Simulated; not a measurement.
One structure in several materials: (110) film, 12 layers, bare. Model cells with vacuum, each cut from its own PBE crystal and relaxed in the symmetry of the start; in-plane lattice held, smallest surface cell. Spin was allowed only where a name says so.

Candidates: LiH (rock salt); LiF (rock salt); MgO (rock salt); LiCl (rock salt). Scalar-relativistic, no spin-orbit coupling.

Problem. Put the candidates in order of gap, lowest first, for the program with PBE.

Solution. MgO (rock salt) (2.1 eV), LiH (rock salt) (3.0 eV), LiCl (rock salt) (5.2 eV), LiF (rock salt) (6.1 eV)
